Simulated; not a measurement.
## The (100) surface of zinc-blende CuI in its 1x1 cell (cut with top plane Cu, bottom plane Cu), relaxed from an ideal cut (the real face may reconstruct), outermost plane spacing 1.52 Å in the ideal cut (one of several cuts of this face), with 1 Cu a cell over the bulk's ratio

The numbers are results of PBE (plane waves to 420 eV, PAW), not measurements.

Slab: 9 atoms, Cu5I4, 12.2 Å thick at the start; k 6x6x1, smearing 0.025 eV, dipole-corrected; all atoms relaxed; held to the start's symmetry, so lower structures may exist; spin-polarised from one start with parallel moments (other orders not tried), ending with about 0.4 μB a cell, a value that depends on the mesh; orders that need a larger cell were not tried, no spin-orbit, no U. The slab shows no gap on its mesh.

```yaml
work_function_of_the_top_face: 3.44 eV
ionisation potential (bulk valence edge below the top vacuum level): 4.82 eV
energy_released_by_relaxation: 0.090 eV
cost: very roughly 14 core-minutes
```
